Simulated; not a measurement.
A relaxation of cell and atoms of SiSe₂ (Ibam, 6 atoms in the cell) with the program.

Computed with PBE (plane waves, PAW).

```yaml
crystal:
  lattice:
    - [-3.37207, 4.77154, 2.96496]
    - [3.37207, -4.77154, 2.96496]
    - [3.37207, 4.77154, -2.96496]
  atoms:
    - { symbol: Si, position: [0.75000, 0.75000, 0.00000] }
    - { symbol: Si, position: [0.25000, 0.25000, 0.00000] }
    - { symbol: Se, position: [0.37364, 0.68927, 0.06291] }
    - { symbol: Se, position: [0.62636, 0.31073, 0.93709] }
    - { symbol: Se, position: [0.12636, 0.18927, 0.31563] }
    - { symbol: Se, position: [0.87364, 0.81073, 0.68437] }
```

Reference input (self-consistent single point, DFT, PBE, plane waves, default PAW files): basis.ecutwfc = 30.9 Ry; kpoints.mp_grid.grid = 3 3 3; hamiltonian.xc = pbe; hamiltonian.pseudopotentials = {kind: paw} (the program's default PAW files); scf.occupations.method = fixed. This run's input differs from it in these lines:

```diff
@@ -24,2 +24,4 @@
     method: fixed
+relax:
+  cell: {}
 output:
```

Output (repeated stretches shortened):

```
   [... SCF lines of the steps left out ...]
relax step   1: F+E_penalty+E_count = -23150.65094831 eV  Δ(F+E_penalty+E_count) = +0.000e0 eV  max|allowed force component| = 5.180e-2 eV/Å  Δτ_max = 0.0000 Å  P = +0.543 GPa  Ω = 190.824 Å³  (6 SCF iters, dr2 threshold 1.00e-7 eV, accepted)
relax step   2: F+E_penalty+E_count = -23150.66578884 eV  Δ(F+E_penalty+E_count) = -1.484e-2 eV  max|allowed force component| = 2.363e-2 eV/Å  Δτ_max = 0.0306 Å  P = +0.248 GPa  Ω = 197.377 Å³  energy of the carried Pulay correction = -3.812e-4 eV  [...]
   [... lines left out ...]
relax step   9: F+E_penalty+E_count = -23150.68715495 eV  Δ(F+E_penalty+E_count) = -4.035e-5 eV  max|allowed force component| = 4.331e-3 eV/Å  Δτ_max = 0.0100 Å  P = -0.011 GPa  Ω = 215.502 Å³  energy of the carried Pulay correction = -1.372e-3 eV  [...]
relax step  10: F+E_penalty+E_count = -23150.69128869 eV  Δ(F+E_penalty+E_count) = -4.134e-3 eV  max|allowed force component| = 4.748e-3 eV/Å  Δτ_max = 0.0000 Å  P = +0.016 GPa  Ω = 215.502 Å³  stress off target by 4.94e-2 GPa  SCF on the basis [...]
basis re-selected at this cell: Δ(F+E_penalty+E_count) = -4.134e-3 eV, ΔP = +0.026 GPa vs the last step
the relaxation is at rest under the 8 symmetry operations that the run kept from its start: a minimum is not shown …
Free energy (F): -23150.691289 eV
Internal energy: -23150.691289 eV  (E = F + TS)
E sigma→0 (E₀):  -23150.691289 eV
Fermi energy:    2.340668 eV
--- Forces (eV/Å), atoms counted from 1 ---
  atom   1  Si     0.00000000     0.00000000     0.00000000
  atom   2  Si     0.00000000     0.00000000     0.00000000
   [... lines left out ...]
  cell:  # Å, volume = 215.5017 Å³
   [... lines left out ...]
    - { symbol: Si, position: [0.25, 0.25, -3.4083368358220587e-19] }
    - { symbol: Se, position: [0.3854342368878101, 0.6861017305016683, 0.07153596738947839] }
    - { symbol: Se, position: [0.6145657631121897, 0.31389826949833194, 0.9284640326105216] }
    - { symbol: Se, position: [0.11456576311218988, 0.18610173050166826, 0.3006674936138582] }
    - { symbol: Se, position: [0.8854342368878101, 0.8138982694983319, 0.699332506386142] }
```

The run converged. 

Summary of the result:
| Property | Result |
|---|---|
| Free energy E − TS (on the zero of these files) | -23150.6913 eV |
| Top of the valence band (on the code's own zero) | 2.34 eV |
| Gap on the k-point mesh | 2.25 eV |
| Pressure | 0.02 GPa |
| Largest force (vector length) | 0.006 eV/Å |
| Final cell | a = 7.0032 Å, b = 7.0032 Å, c = 7.0032 Å, α = 122.22°, β = 79.98°, γ = 129.86° |
| Final volume per atom | 35.92 Å³ |
| Relaxation steps | 10 |

The starting cell comes from a database of computed structures (which also holds hypothetical and non-ambient phases and stackings), without a prior relaxation at this level. Its lattice was rescaled by a random factor within 2.5 % of one. The crystal consists of chains of SiSe₄ tetrahedra that are held together mainly by dispersion, which PBE lacks. The cell therefore swells between the chains (from 190.8 to 215.5 Å³), and its final volume is too large and only loosely fixed, since small stresses move the chains far. The relaxation keeps the symmetry of its start, so its end need not be a minimum. The program's pressure includes its estimate of the finite-basis (Pulay) stress.

Cost on one core of a shared machine: roughly 30 s.

Keys are those of the program.
